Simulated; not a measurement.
Au, response to strain

Base system: Au in the fcc (Cu type) structure (space group Fm-3m, No. 225; a = 4.158 Å; relaxed with 0.1 eV smearing). Axes: x, y, z lie along the cube axes.

Strains are applied to the cell and any free atomic positions relax; under biaxial strain the out-of-plane vector relaxes too.

Computed with an electronic-structure code, PBE, PAW, cutoff 420 eV, scalar-relativistic without spin-orbit coupling.

Notes on the quantities. energy relative to the base: free energy F; pressure: mean of the normal stresses, compression positive.

```tsv
case	energy relative to the base	ratio −ε⊥/ε∥	pressure
base	0 meV/atom	–	0.0 GPa
biaxial strain −2.50 %, plane normal [111], relaxed out of plane	+10 meV/atom	1.46	2.8 GPa
biaxial strain −2.08 %, plane normal [111], relaxed out of plane	+6.5 meV/atom	1.47	2.1 GPa
biaxial strain −1.67 %, plane normal [111], relaxed out of plane	+4.0 meV/atom	1.49	1.6 GPa
biaxial strain −1.25 %, plane normal [111], relaxed out of plane	+2.1 meV/atom	1.51	1.1 GPa
biaxial strain −0.83 %, plane normal [111], relaxed out of plane	+0.9 meV/atom	1.52	0.6 GPa
biaxial strain −0.42 %, plane normal [111], relaxed out of plane	+0.2 meV/atom	–	0.3 GPa
biaxial strain +0.83 %, plane normal [111], relaxed out of plane	+0.7 meV/atom	1.48	-0.5 GPa
biaxial strain +1.25 %, plane normal [111], relaxed out of plane	+1.6 meV/atom	1.45	-0.8 GPa
biaxial strain +2.08 %, plane normal [111], relaxed out of plane	___	___	___
```

Complete the table.


- biaxial strain +2.08 %, plane normal [111], relaxed out of plane, energy relative to the base: +4.4 meV/atom
- biaxial strain +2.08 %, plane normal [111], relaxed out of plane, ratio −ε⊥/ε∥: 1.39
- biaxial strain +2.08 %, plane normal [111], relaxed out of plane, pressure: -1.3 GPa

Whether these cells are dynamically stable was not tested.
